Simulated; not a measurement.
**Carrier properties of SiC (Imm2)**

Given:

```
CELL_PARAMETERS angstrom
     -0.01089     2.16612     2.18701
      2.16612    -0.01089     2.18701
      2.15522     2.15522     0.00000
ATOMIC_POSITIONS crystal
  Si 0.99948 0.99948 0.00052
  C  0.25052 0.25052 0.24948
```

Calculation: PBE with spin-orbit coupling, rigid bands (plane waves, PAW). Condition of this run: uniaxial stress along [110] of 5 GPa (compression positive) (the target of the relaxation). Geometry: cell and atoms relaxed with PBEsol, then loaded as said.

```json
{
 "band_gap": "1.25 eV",
 "electron conductivity mass (300 K, dilute)": "0.34 (x), 0.34 (y), 0.24 (z) mₑ",
 "hole conductivity mass (300 K, dilute)": "0.59 (x), 0.59 (y), 0.75 (z) mₑ",
 "effective density of states N_c (300 K)": "1.0e19 cm⁻³",
 "effective density of states N_v (300 K)": "4.2e19 cm⁻³",
 "density_of_states_mass_electrons": "0.55 mₑ",
 "density_of_states_mass_holes": "1.41 mₑ",
 "Seebeck coefficient, n-type 1e19 cm⁻³, 300 K": "-227 μV/K",
 "best n-type power factor at 300 K for τ = 10 fs (best axis; densities from 1e16 to 1e21 cm⁻³ tried, whether or not they can be reached)": "7.0 μW/(cm·K²) at 3e19 cm⁻³",
 "Seebeck coefficient, p-type 1e19 cm⁻³, 300 K": "396 μV/K",
 "best p-type power factor at 300 K for τ = 10 fs (best axis; densities from 1e16 to 1e21 cm⁻³ tried, whether or not they can be reached)": "31 μW/(cm·K²) at 3e20 cm⁻³"
}
```

Rigid bands; masses and Seebeck coefficients take one relaxation time τ for all states and one kind of carrier; polarons and phonon drag are left out. Geometry: cell and atoms relaxed with PBEsol.
